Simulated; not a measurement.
Take MgTe in the zinc blende structure (space group F-43m, No. 216) as the base.

```
CELL_PARAMETERS angstrom
      0.00000     3.25469     3.25469
      3.25469     0.00000     3.25469
      3.25469     3.25469     0.00000
ATOMIC_POSITIONS crystal
  Mg 0.00000 0.00000 0.00000
  Te 0.25000 0.25000 0.25000
```

Cartesian axes are those of the cell as printed.

Calculations: PBE (PAW, no spin-orbit coupling).

For the base:

The valley order is Γ 2.33 eV; X along ⟨100⟩ 2.88 eV; L along ⟨111⟩ 3.17 eV and the pressure is -0.01 GPa.

It is then changed as follows: biaxial strain −2.50 %, plane normal [111], relaxed out of plane (Cartesian); in-plane vectors clamped, the third vector and the atoms free.

Task: How does this affect the valley order, energy relative to the base and pressure?

Result: The valley order (the lowest conduction-band minima on the path, energy above the VBM, named in the base's zone) changes from Γ 2.33 eV; X along ⟨100⟩ 2.88 eV; L along ⟨111⟩ 3.17 eV to Γ 2.33 eV; X along [100] 2.70 eV; L along [1-11] 3.06 eV; L along [111] 3.38 eV; the energy goes up by 8.5 meV/atom; the pressure (mean of the normal stresses, compression positive) goes up by 1.09 GPa (-0.01 GPa → 1.08 GPa).

With Te present, leaving out spin-orbit coupling can change the band edges. The levels and masses belong to the bands next to the band gap. No phonon test of stability was made.
